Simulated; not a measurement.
Starting structure for the (33-62) surface of hcp Be in its 1x1 cell, outermost plane spacing 0.37 Å in the ideal cut.

```yaml
crystal:
  lattice:
    - [3.91729, 0.00000, 0.00000]
    - [0.00000, 10.94313, 0.00000]
    - [0.00000, 0.00000, 26.50000]
  atoms:
    - { symbol: Be, position: [0.83333, 0.26068, 0.30516] }
    - { symbol: Be, position: [0.66667, 0.76068, 0.30516] }
    - { symbol: Be, position: [0.33333, 0.60113, 0.31908] }
    - { symbol: Be, position: [0.16667, 0.10113, 0.31908] }
    - { symbol: Be, position: [0.83333, 0.94158, 0.33299] }
    - { symbol: Be, position: [0.66667, 0.44158, 0.33299] }
    - { symbol: Be, position: [0.33333, 0.28204, 0.34691] }
    - { symbol: Be, position: [0.16667, 0.78204, 0.34691] }
    - { symbol: Be, position: [0.83333, 0.62249, 0.36083] }
    - { symbol: Be, position: [0.66667, 0.12249, 0.36083] }
    - { symbol: Be, position: [0.33333, 0.96294, 0.37475] }
    - { symbol: Be, position: [0.16667, 0.46294, 0.37475] }
    - { symbol: Be, position: [0.83333, 0.30339, 0.38866] }
    - { symbol: Be, position: [0.66667, 0.80339, 0.38866] }
    - { symbol: Be, position: [0.33333, 0.64384, 0.40258] }
    - { symbol: Be, position: [0.16667, 0.14384, 0.40258] }
    - { symbol: Be, position: [0.83333, 0.98430, 0.41650] }
    - { symbol: Be, position: [0.66667, 0.48430, 0.41650] }
    - { symbol: Be, position: [0.33333, 0.32475, 0.43041] }
    - { symbol: Be, position: [0.16667, 0.82475, 0.43041] }
    - { symbol: Be, position: [0.83333, 0.66520, 0.44433] }
    - { symbol: Be, position: [0.66667, 0.16520, 0.44433] }
    - { symbol: Be, position: [0.33333, 0.00565, 0.45825] }
    - { symbol: Be, position: [0.16667, 0.50565, 0.45825] }
    - { symbol: Be, position: [0.83333, 0.34611, 0.47217] }
    - { symbol: Be, position: [0.66667, 0.84611, 0.47217] }
    - { symbol: Be, position: [0.33333, 0.68656, 0.48608] }
    - { symbol: Be, position: [0.16667, 0.18656, 0.48608] }
    - { symbol: Be, position: [0.83333, 0.02701, 0.50000] }
    - { symbol: Be, position: [0.66667, 0.52701, 0.50000] }
    - { symbol: Be, position: [0.33333, 0.36746, 0.51392] }
    - { symbol: Be, position: [0.16667, 0.86746, 0.51392] }
    - { symbol: Be, position: [0.83333, 0.70791, 0.52783] }
    - { symbol: Be, position: [0.66667, 0.20791, 0.52783] }
    - { symbol: Be, position: [0.33333, 0.04837, 0.54175] }
    - { symbol: Be, position: [0.16667, 0.54837, 0.54175] }
    - { symbol: Be, position: [0.83333, 0.38882, 0.55567] }
    - { symbol: Be, position: [0.66667, 0.88882, 0.55567] }
    - { symbol: Be, position: [0.33333, 0.72927, 0.56959] }
    - { symbol: Be, position: [0.16667, 0.22927, 0.56959] }
    - { symbol: Be, position: [0.83333, 0.06972, 0.58350] }
    - { symbol: Be, position: [0.66667, 0.56972, 0.58350] }
    - { symbol: Be, position: [0.33333, 0.41018, 0.59742] }
    - { symbol: Be, position: [0.16667, 0.91018, 0.59742] }
    - { symbol: Be, position: [0.83333, 0.75063, 0.61134] }
    - { symbol: Be, position: [0.66667, 0.25063, 0.61134] }
    - { symbol: Be, position: [0.33333, 0.09108, 0.62525] }
    - { symbol: Be, position: [0.16667, 0.59108, 0.62525] }
    - { symbol: Be, position: [0.83333, 0.43153, 0.63917] }
    - { symbol: Be, position: [0.66667, 0.93153, 0.63917] }
    - { symbol: Be, position: [0.33333, 0.77199, 0.65309] }
    - { symbol: Be, position: [0.16667, 0.27199, 0.65309] }
    - { symbol: Be, position: [0.83333, 0.11244, 0.66701] }
    - { symbol: Be, position: [0.66667, 0.61244, 0.66701] }
    - { symbol: Be, position: [0.33333, 0.45289, 0.68092] }
    - { symbol: Be, position: [0.16667, 0.95289, 0.68092] }
    - { symbol: Be, position: [0.83333, 0.79334, 0.69484] }
    - { symbol: Be, position: [0.66667, 0.29334, 0.69484] }
```

Level of theory: PBE (plane waves to 420 eV, PAW).

Model: 58-atom slab, 10.3 Å thick at the start (thin: gaps and levels are the slab's own), 10x4x1 mesh, Fermi-Dirac 0.1 eV, dipole correction, all atoms relaxed; held to the start's symmetry, so lower structures may exist; no spin, no spin-orbit, no U.

Q: Which atoms move most when this structure relaxes, how far, and what energy is gained?

A: the energy falls by 0.87 eV. Moves over a fifth of the largest (Å, atoms counted from 1):

```csv
atom,Δx,Δy,Δz
Be1,-0.09,-0.17,0.09
Be2,0.09,-0.17,0.09
Be57,-0.09,0.17,-0.09
Be58,0.09,0.17,-0.09
Be7,-0.04,0.05,-0.16
Be8,0.04,0.05,-0.16
Be51,-0.04,-0.05,0.16
Be52,0.04,-0.05,0.16
Be3,-0.03,0.03,0.09
Be4,0.03,0.03,0.09
Be55,-0.03,-0.03,-0.09
Be56,0.03,-0.03,-0.09
Be5,-0.08,0.01,0.01
Be6,0.08,0.01,0.01
Be9,0.06,-0.06,0.04
Be10,-0.06,-0.06,0.04
Be49,0.06,0.06,-0.04
Be50,-0.06,0.06,-0.04
Be53,-0.08,-0.01,-0.01
Be54,0.08,-0.01,-0.01
Be13,0.00,-0.02,-0.06
Be14,0.00,-0.02,-0.06
Be45,0.00,0.02,0.06
Be46,0.00,0.02,0.06
```

Path of the relaxation:

```csv
step,E − E_final (eV),largest force component (eV/Å)
1,0.875,0.771
2,0.157,0.324
3,0.016,0.075
4,0.004,0.027
6,0.000,0.010
```
